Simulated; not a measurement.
Defect migration in WN (P-6m2): W vacancy, neutral cell. The step: one W atom jumps into the vacancy from a nearby W site; the atom moves 2.84 Å along (0.00, -0.99, 0.00) of the unit cell; the moving atom starts with neighbours 2 N at 2.18, 2 N at 2.21, 2 N at 2.23 Å and ends with 2 N at 2.18, 2 N at 2.21, 2 N at 2.23; W at 2.84 Å. DFT values are from the program (plane-wave PAW, 420 eV unless said) in a cell of 54 host sites, spin-restricted, static, with no finite-size correction. The host's phase is taken as given; its stability against other phases was not computed. Forms of the defect that were not tried may lie lower. For the PBE band: the saddle point's order was not checked, and it lies on a symmetry element of the cell, where a band can be held.

| Level | Forward barrier (eV) | Cost of the band or of the saddle's single point |
|---|---|---|
| CHGNet universal potential (has no charge state), its own band | 1.35 | - |
| PBE, a 2×2×2 k-point mesh shifted by half a step along c, band relaxed | 3.14 | very roughly 30 core-minutes |
| PBE, a 4×4×3 k-point mesh shifted by half a step along c, same geometries | 2.90 | roughly 5 core-minutes |
| r2SCAN at 500 eV, a 2×2×2 k-point mesh shifted by half a step along c, same geometries | [?] | very roughly 2.2 core-minutes |

### Question
What belongs in the gaps?

### Answer

- r2SCAN at 500 eV, a 2×2×2 k-point mesh shifted by half a step along c, same geometries, Forward barrier (eV): 3.03

The program is a code for electronic structure.
